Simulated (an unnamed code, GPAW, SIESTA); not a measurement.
**One structure in several programs: SiC (P6_3mc, 8 atoms in the cell)**

Band-structure calculation.

```
SiC
1.0
    3.02814     0.00000     0.00000
   -1.51407     2.62245     0.00000
    0.00000     0.00000     9.91336
Si C
4 4
Direct
  0.00000   0.00000   0.00000
  0.00000   0.00000   0.50000
  0.66667   0.33333   0.75018
  0.33333   0.66667   0.25018
  0.00000   0.00000   0.81216
  0.00000   0.00000   0.31216
  0.66667   0.33333   0.56329
  0.33333   0.66667   0.06329
```

Shared settings, as the unnamed code writes them: kpoints.mp_grid.grid = 12 12 4; scf.occupations.method = gaussian; scf.occupations.width = 0.0147 Ry. Potentials and cutoffs stand in the table.

| code | model | gap along the path (eV) | smallest direct gap (eV) | cutoff |
|---|---|---|---|---|
| unnamed code | PBE, PAW files | 2.21 | 3.35 | default |
| SIESTA | GGA PBE, numerical atomic orbitals DZP, PseudoDojo PBE standard norm-conserving potentials (rewritten from UPF to PSML) | 2.20 | 3.32 | grid 350 Ry |
| GPAW | PBE, GPAW PAW datasets PBE (gpaw-data 1.0.1) | 2.20 | 3.34 | 950 eV |

The spread over the programs that give each value: gap along the path within 0.01 eV; smallest direct gap within 0.03 eV.

SIESTA uses small atom-centred bases, whose incompleteness enters pressures, forces and empty levels differently from a plane-wave cutoff.

The starting cell was generated: these elements placed on a structure prototype, without a prior relaxation; it need not be a known phase or ordering of this composition. Its lattice was rescaled by a random factor within 2.5 % of one.

Left out of this page: Quantum ESPRESSO (not drawn, or without a comparable value).

Keys are those of the unnamed code.
